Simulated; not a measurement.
```yaml
crystal:
  lattice:
    - [4.55003, 0.00000, 0.00000]
    - [-2.27502, 3.94044, 0.00000]
    - [0.00000, 0.00000, 35.42000]
  atoms:
    - { symbol: I, position: [0.66667, 0.33333, 0.24697] }
    - { symbol: Pb, position: [0.00000, 0.00000, 0.30071] }
    - { symbol: I, position: [0.33333, 0.66667, 0.35429] }
    - { symbol: I, position: [0.00000, 0.00000, 0.44649] }
    - { symbol: Pb, position: [0.33333, 0.66667, 0.50000] }
    - { symbol: I, position: [0.66667, 0.33333, 0.55351] }
    - { symbol: I, position: [0.33333, 0.66667, 0.64571] }
    - { symbol: Pb, position: [0.66667, 0.33333, 0.69929] }
    - { symbol: I, position: [0.00000, 0.00000, 0.75303] }
```

All values below come from PBE+D3(BJ) (plane waves to 420 eV, PAW). No spin–orbit coupling; with elements this heavy it can move edges by tenths of an eV. Its k-point mesh 9×9×1, Fermi–Dirac width 0.01 eV. A dipole correction is on.

Task: Name the layers and their stacking, and give its gap.

Result: 3 layers of PbI2, started at parallel, shifted by (1/3,2/3) (PbI2 octahedral (1T); facing atoms over hollows or bridges).
The step of the vacuum level across the stack (top less bottom) comes out as 0.00 eV and the PBE gap over the mesh and listed points off it is 2.36 eV, direct. The valence and conduction edges under the vacuum level of the lower face comes out as 6.16 and 3.80 eV.
